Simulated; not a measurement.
Starting geometry of a relaxation of a model of amorphous In9Ga9Zn9O38Sn, as a machine-learned potential (CHGNet) left it. It is a model cell: composition and starting density were chosen by hand, and all elements were melted together.

```
Ga9In9SnZn9O38
1.0
    9.42045     0.00000     0.00000
    0.00000     9.42045     0.00000
    0.00000     0.00000     9.42045
In Ga Zn O Sn
9 9 9 38 1
Direct
  0.09059   0.09986   0.64600
  0.62118   0.60104   0.06027
  0.24243   0.44680   0.21271
  0.41576   0.23238   0.43316
  0.81787   0.42396   0.63441
  0.26953   0.71686   0.88671
  0.78747   0.09877   0.80646
  0.62583   0.73631   0.71898
  0.91003   0.86564   0.05602
  0.97318   0.75078   0.71786
  0.17948   0.49781   0.56907
  0.52733   0.29740   0.09730
  0.73825   0.80384   0.41959
  0.25550   0.09543   0.04085
  0.83579   0.13611   0.42515
  0.35459   0.79325   0.18826
  0.47218   0.44007   0.78256
  0.88524   0.45651   0.29251
  0.57036   0.90941   0.97992
  0.95105   0.22459   0.07769
  0.06037   0.73167   0.37743
  0.14035   0.04626   0.30547
  0.11450   0.34946   0.83312
  0.63433   0.01577   0.21710
  0.96131   0.54021   0.97272
  0.54199   0.53915   0.43814
  0.34459   0.84261   0.52616
  0.48546   0.47139   0.20206
  0.33797   0.44827   0.44618
  0.92560   0.55618   0.76749
  0.07001   0.51536   0.35180
  0.47052   0.26517   0.67037
  0.30697   0.07193   0.54316
  0.73579   0.75969   0.93620
  0.21121   0.14916   0.84066
  0.33447   0.90781   0.02462
  0.26198   0.64269   0.10835
  0.59024   0.39834   0.94154
  0.10253   0.38951   0.04151
  0.24347   0.85169   0.34007
  0.26612   0.20222   0.23123
  0.12331   0.69480   0.58071
  0.75497   0.50527   0.42726
  0.74980   0.03278   0.04159
  0.04589   0.73977   0.92026
  0.00499   0.03780   0.45317
  0.59923   0.97617   0.77059
  0.56552   0.20409   0.26806
  0.60352   0.51497   0.65512
  0.32687   0.87623   0.73101
  0.81224   0.76594   0.59781
  0.78512   0.20822   0.60214
  0.88508   0.25719   0.27556
  0.44737   0.14905   0.98269
  0.90659   0.26721   0.87977
  0.07103   0.33475   0.61644
  0.48335   0.65450   0.87841
  0.54082   0.75163   0.48730
  0.27287   0.49535   0.76227
  0.88586   0.78911   0.27916
  0.55378   0.80786   0.18148
  0.06638   0.03741   0.10171
  0.96195   0.95715   0.76229
  0.82320   0.52468   0.12082
  0.69928   0.99623   0.40793
  0.40583   0.08167   0.75746
```

Calculation: PBE, scalar-relativistic without spin-orbit coupling (plane waves to 420 eV, PAW). Sampling: the zone centre alone; Fermi-Dirac width 0.02 eV; no spin polarisation. The cell is held.

Neighbours within In-In 3.12 Å, In-Ga 2.90 Å, In-Zn 2.90 Å, In-O 2.60 Å, In-Sn 3.09 Å, Ga-Ga 2.68 Å, Ga-Zn 2.68 Å, Ga-O 2.46 Å, Ga-Sn 2.87 Å, Zn-Zn 2.68 Å, Zn-O 2.38 Å, Zn-Sn 2.87 Å, O-O 1.58 Å, O-Sn 2.46 Å, Sn-Sn 3.06 Å count as bonded. Two cations that share two anions don't count as bonded, nor two that share one unless they lie closer than In-In 3.04 Å, In-Ga 2.82 Å, In-Zn 2.82 Å, In-Sn 3.01 Å, Ga-Ga 2.61 Å, Ga-Zn 2.61 Å, Ga-Sn 2.79 Å, Zn-Zn 2.61 Å, Zn-Sn 2.79 Å, Sn-Sn 2.97 Å.

**Question.** What does the relaxation do?

**Answer.** The energy falls by 4 meV/atom in 18 steps, and the largest force component goes from 0.34 to 0.010 eV/Å. The calculation finished and met its thresholds. Stress components of up to 1.5 GPa stay. Mean coordination at one set of cut-offs (metal atoms count anions alone where O, N, F or Cl are present): In 5.44 to 5.33, Ga 4.44 to 4.33, Zn 4.33 to 4.33, O 3.53 to 3.47, Sn 6.00 to 6.00.

**Question.** Which 6 atoms move most, and how (Å, apart from the cell's own change and a common shift)?

**Answer.** 
```csv
atom,dx,dy,dz
O50,0.31,-0.22,-0.14
O57,0.17,0.32,0.18
In8,-0.34,0.07,-0.20
O34,0.30,-0.09,0.19
Zn19,0.25,-0.24,-0.04
O64,0.03,-0.26,-0.04
```
